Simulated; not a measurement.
Unnamed-code run on Y₂Al₃Si₂ (C2/m, 7 atoms in the cell): self-consistent single point

Method of the run: LDA (PW92), PAW files made with PBE (plane waves; the unnamed code).

Input as run:

Unnamed-code input:
```yaml
# Y2Al3Si2
crystal:
  lattice:
    - [5.063160, -2.014184, 0.000000]
    - [5.063160, 2.014184, 0.000000]
    - [-1.273929, 0.000000, 6.463052]
  atoms:
    - { symbol: Y, position: [0.379870, 0.379870, 0.677860] }
    - { symbol: Y, position: [0.620130, 0.620130, 0.322140] }
    - { symbol: Al, position: [0.694410, 0.694410, 0.868150] }
    - { symbol: Al, position: [0.305590, 0.305590, 0.131850] }
    - { symbol: Al, position: [0.000000, 0.000000, 0.000000] }
    - { symbol: Si, position: [0.908130, 0.908130, 0.358490] }
    - { symbol: Si, position: [0.091870, 0.091870, 0.641510] }
basis:
  ecutwfc: 30.9 Ry
kpoints:
  mp_grid: { grid: [6, 6, 4] }
hamiltonian:
  xc: lda
  pseudopotentials: { paw: { folder: ./paw }, kind: paw }
scf:
  occupations: { method: gaussian, width: 0.0037 Ry }
output:
  forces: true
  eigenvalues: true
  stress: true
```

Output, abridged:

```
WARN dft: RAYON_NUM_THREADS=1 ignored (pool sized by the plan → 1); use --threads N
Pseudopotentials: kind: paw
Pseudopotential: Y, paw, valence charge 11
Pseudopotential: Al, paw, valence charge 3
Pseudopotential: Si, paw, valence charge 4
Crystal: 7 atoms, lattice volume = 131.822 Å³
Basis set: ecut = 420.4159175005146 eV, 2561 PW (Γ)
Bands: 27, of which v1, the nominal top of the filled ones, is band 20 counted from 1 (19 counted from 0)
Symmetry: 4 space group operations
Space group: C2/m (ITA 12), of the structure as read, at distance tolerance 5.1e-5 Å
k-points: 47 of 144
PAW frozen core: Y, regenerated for the run's functional, and the local potential with it
PAW frozen core: Al, regenerated for the run's functional, and the local potential with it
PAW frozen core: Si, regenerated for the run's functional, and the local potential with it
Initial density: superposition of atomic densities (chi_scale 0.1, normalization cell, long waves kept (reshape's long-wave potential 0.00 eV rms))
Initial wavefunctions: pseudopotential atomic-orbital guess
Eigensolver: davidson
Functional: x = slater, c = lda
SCF iter   1: F=—  HF=-10251.773081 eV  |F-HF|=—  |Δ(HF+E_count)|=         —  Δρ=2.12e-2  dr2=1.15e0  ethr=3.10e-3  ⟨swp⟩=7.0  Hψ=6537  notcnv=0
all-band conjugate gradients solve this SCF's bands
preconditioner: auto → Kerker (q_TF=auto, 2.227 Å⁻¹)
SCF iter   2: F=—  HF=-10251.533068 eV  |F-HF|=—  |Δ(HF+E_count)|=   2.40e-1  Δρ=1.35e-2  dr2=4.41e-1  ethr=2.95e-3  ⟨swp⟩=1.1  Hψ=1648  notcnv=0
SCF iter   3: F=—  HF=-10251.379962 eV  |F-HF|=—  |Δ(HF+E_count)|=   1.53e-1  Δρ=1.55e-3  dr2=3.48e-3  ethr=1.13e-3  ⟨swp⟩=2.1  Hψ=1843  notcnv=0  defer=58
SCF iter   4: F=—  HF=-10251.378684 eV  |F-HF|=—  |Δ(HF+E_count)|=   1.28e-3  Δρ=3.07e-4  dr2=1.42e-4  ethr=8.92e-6  ⟨swp⟩=2.3  Hψ=1697  notcnv=0  defer=101
SCF iter   5: F=—  HF=-10251.378627 eV  |F-HF|=—  |Δ(HF+E_count)|=   5.70e-5  Δρ=4.12e-5  dr2=4.44e-6  ethr=3.65e-7  ⟨swp⟩=2.3  Hψ=1636  notcnv=0  defer=101
SCF iter   6: F=—  HF=-10251.378544 eV  |F-HF|=—  |Δ(HF+E_count)|=   8.25e-5  Δρ=7.08e-6  dr2=1.29e-7  ethr=1.14e-8  ⟨swp⟩=2.4  Hψ=1640  notcnv=0  defer=101
SCF iter   7: F=-10251.378544 eV  HF=-10251.378544 eV  |F-HF|=2.16e-9  |Δ(HF+E_count)|=   3.01e-8  Δρ=1.36e-6  dr2=3.95e-9  ethr=2.56e-10  ⟨swp⟩=10.5  Hψ=5566  notcnv=0
SCF 1 converged in 7 iterations: F = -10251.378544 eV  dr2 = 3.95e-9
SCF converged after 7 iterations
Free energy (F): -10251.378544 eV
Harris-Foulkes:  -10251.378544 eV  (|F-HF|=2.16e-9)
Internal energy: -10251.374639 eV  (E = F + TS)
E sigma→0 (E₀):  -10251.376591 eV
Entropy (-TS):   -0.003905 eV (-0.558 meV/atom)
Fermi energy:    9.688312 eV
--- Per-component energies (eV) ---
  E_band       = -147.140544
  E_kinetic    = 789.030719
  E_local      = -1332.894476  (includes V_loc(G=0)·N_el)
  E_nonlocal   = 139.816631
  E_hartree    = 477.845284
  E_xc         = -582.768316
  E_vxc        = -600.597793  (∫ρ·V_xc dr)
  E_paw        = -7734.942808  (= ΣΔE_a)
  E_vpaw       = -98.186009  (= ΣTr[D̂ρ^β])
  E_aug_tail   = 0.000105  (compensation charges beyond the density's cutoff)
  E_ewald      = -2008.456759
  E_core_change = 0.994982  (= ΣΔE_core)
  E_smearing   = -0.003905  (= −TS)
  E_closure    = 0.000000  (closes the sum)
  Σ components = -10251.378544   (vs F -10251.378544, Δ=0.00e0)
--- Forces (eV/Å), atoms counted from 1 ---
  atom   1  Y      0.00773107     0.00000000    -0.07155103
  atom   2  Y     -0.00773107     0.00000000     0.07155103
  atom   3  Al    -0.01138813     0.00000000    -0.06175174
  atom   4  Al     0.01138813     0.00000000     0.06175174
  atom   5  Al     0.00000000     0.00000000     0.00000000
  atom   6  Si    -0.05721233     0.00000000     0.09158603
  atom   7  Si     0.05721233     0.00000000    -0.09158603
  max |Σ_I F_I| component: 1.39e-17 eV/Å
--- Stress (GPa, compression-positive) ---
       -2.667589       0.000000       0.254054
        0.000000      -3.220366       0.000000
        0.254054       0.000000      -2.889980
  P = ⅓ Tr σ = -2.9260 GPa (-29.260 kbar)
  The stress holds the Pulay correction. Without it, at fixed plane waves, as pw.x and ABINIT print it: P = -2.9366 GPa
--- Band table (eV; the first three rows and the last of 47) ---
  k-point 0: bands = ["-32.2205", "-32.1972", "-12.4475", "-12.4338", "-12.3133", "-12.3103", "-12.2875", "-12.2842", "-1.0011", "1.5166", "2.6562", "5.8677", "6.1481", "7.0725", "7.2991", "7.7960", "7.9688", "8.2876", "9.8294", "9.8312", "10.0125", [...]
  k-point 1: bands = ["-32.2202", "-32.1976", "-12.4412", "-12.4284", "-12.3176", "-12.3112", "-12.2965", "-12.2832", "-0.7973", "0.8375", "3.4211", "5.4477", "6.6543", "6.8849", "7.0064", "7.1286", "8.0387", "8.7252", "9.3363", "10.2682", [...]
  k-point 2: bands = ["-32.2198", "-32.1980", "-12.4394", "-12.4151", "-12.3286", "-12.3121", "-12.3022", "-12.2823", "-0.4148", "0.1831", "4.2315", "5.1490", "5.9797", "6.5900", "7.0057", "7.8500", "8.0448", "8.2854", "9.3759", "10.6528", [...]
  k-point 46: bands = ["-32.2113", "-32.2060", "-12.4835", "-12.4759", "-12.3305", "-12.2865", "-12.2723", "-12.2663", "-0.0474", "1.4614", "2.3402", "3.2397", "7.1792", "7.6697", "7.7948", "7.8303", "7.9510", "8.6288", "8.8963", "9.8373", [...]
```

The run converged in 7 iterations.

The starting cell comes from a database of computed structures (which also holds hypothetical and non-ambient phases and stackings), without a prior relaxation at this level. Its lattice was rescaled by a random factor within 2.5 % of one. The unnamed code's pressure includes its estimate of the finite-basis (Pulay) stress.
